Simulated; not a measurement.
Base system: KTaO₃ in the cubic perovskite structure (space group Pm-3m, No. 221; a = 3.985 Å). Axes: x, y, z lie along the cube axes.

Method: Kohn–Sham DFT with the PBEsol functional, run with PAW and 420 eV plane waves, no SOC.

Modification: the cell is stretched by 3.00 % along z with no lateral relaxation, with the cell fixed and the atoms held by symmetry at their centrosymmetric sites (P4/mmm).

### Question
Predict the stress tensor and what it implies for the stiffness.

### Answer
Stress of the strained cell less that of the base (GPa, compression positive):
```
  -2.16    0.00    0.00
   0.00   -2.16    0.00
   0.00    0.00  -11.59
```

Then −Δσ_ii/ε with ε = 0.0300 gives secant stiffness values (nonlinear terms included at this strain): C33 ≈ 386 GPa, C13 ≈ 72 GPa and C23 ≈ 72 GPa.

As a check, the harmonic strain energy −½ V₀ Δσ:ε is 14 meV/atom; the computed energy rise is 15 meV/atom.

These values are for the non-polar structure. KTaO₃ is an incipient ferroelectric, and stretching favours a polar shift of Ta against O along z, which symmetry excludes here and which would change the stress. Stability against distortions was not tested.
